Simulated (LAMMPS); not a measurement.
LAMMPS 22 Jul 2025, classical MD, EAM (Cu_mishin1.eam.alloy): Cu, 32000 atoms.

```
Quantity                                                                                          Result
-----------------------------------------------  -------------------------------------------------------
task                                                                                             MD, nve
potential                                                                      EAM, Cu_mishin1.eam.alloy
copies of the repeat unit                                                                       20×20×20
shape (slab and sphere leave vacuum in the box)                                                     bulk
temperature                                                                                        800 K
steps                                                                                               2000
timestep                                                                                            2 fs
neighbor skin                                                                                        2 Å
neigh_modify                                                                   every 1 delay 0 check yes
thermo                                                                                               100
newton                                                                                      on (default)
atom_modify sort (bins of 2 Å where set)                                                  1000 (default)
comm_style                                                                               brick (default)
box                                                                                 72.3 × 72.3 × 72.3 Å
start                                                    generated fcc lattice, warmed in an untimed run
compared values                                  energy and forces of the first step, drift over the run
```

Machine A. Hardware: AMD EPYC (Zen 5), 96 cores on 1 socket, no SMT, 12 L3 cache groups.

Machine B. Machine: one whole node, Arm Neoverse V2, 96 cores on 1 socket, no SMT, 1 L3 cache group; 94 cores' worth of CPU time may be used.

Times are wall-clock medians of two to five runs, from launch to exit, with nothing else on the machine. Unless noted, each process is bound to its own block of adjacent cores. Build: conda-forge: Open MPI, OPENMP and OPT packages, FFTW. Other compilers and libraries give other times. Scratch files lie in a memory file system. A preparatory run goes ahead and isn't timed. On B the build is PyPI wheel: MPICH, OPENMP and OPT packages.

On machine A:

| run | wall time on A |
|---|---|
| 32 ranks, suffix = none (plain styles) (default) | 3.0 s |
| 1 rank × 32 threads, suffix = omp | 4.8 s |
| 64 ranks, suffix = none (plain styles) (default) | 2.2 s |
| 8 ranks × 4 threads, suffix = omp | 2.9 s |
| 32 ranks, suffix = opt | 3.0 s |
| 48 ranks, suffix = none (plain styles) (default) | 2.5 s |
| 32 ranks, suffix = omp | 2.8 s |
| 2 ranks, suffix = none (plain styles) (default) | 32 s |

**Question.** What do these runs take on the other node, and does the best choice change?

**Answer.** 
```tsv
run	A	B	B over A
32 ranks, suffix = none (plain styles) (default)	3.0 s	3.1 s	1.0
1 rank × 32 threads, suffix = omp	4.8 s	4.0 s	0.83
64 ranks, suffix = none (plain styles) (default)	2.2 s	1.8 s	0.83
8 ranks × 4 threads, suffix = omp	2.9 s	3.1 s	1.0
32 ranks, suffix = opt	3.0 s	4.3 s	1.4
48 ranks, suffix = none (plain styles) (default)	2.5 s	2.2 s	0.90
32 ranks, suffix = omp	2.8 s	2.9 s	1.0
2 ranks, suffix = none (plain styles) (default)	32 s	40 s	1.3
```

B takes 0.83 to 1.4 times the time of A. The shortest run is 64 ranks, suffix = none (plain styles) (default) on both.
